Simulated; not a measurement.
**Response to strain in HfN**

Consider HfN in the rock salt structure (space group Fm-3m, No. 225; a = 4.526 Å; relaxed with 0.1 eV smearing). Axes: x, y, z lie along the cube axes.

Strains are applied to the cell and any free atomic positions relax.

Level of theory: Kohn–Sham DFT with the r2SCAN functional, run with PAW and 500 eV plane waves, no SOC.

Candidates:
(a) tensor shear ε_xy = +0.86 %
(b) tensor shear ε_xy = +1.71 %
(c) tensor shear ε_xy = +0.29 %

Notes on the quantities. energy relative to the base: free energy F.

Task: Order them by energy relative to the base, highest first.

Result: (b) tensor shear ε_xy = +1.71 % (+5.5 meV/atom), (a) tensor shear ε_xy = +0.86 % (+1.4 meV/atom), (c) tensor shear ε_xy = +0.29 % (+0.2 meV/atom)

Stability against distortions was not tested. All final runs are without spin polarisation. An odd electron count without spin: HfN.
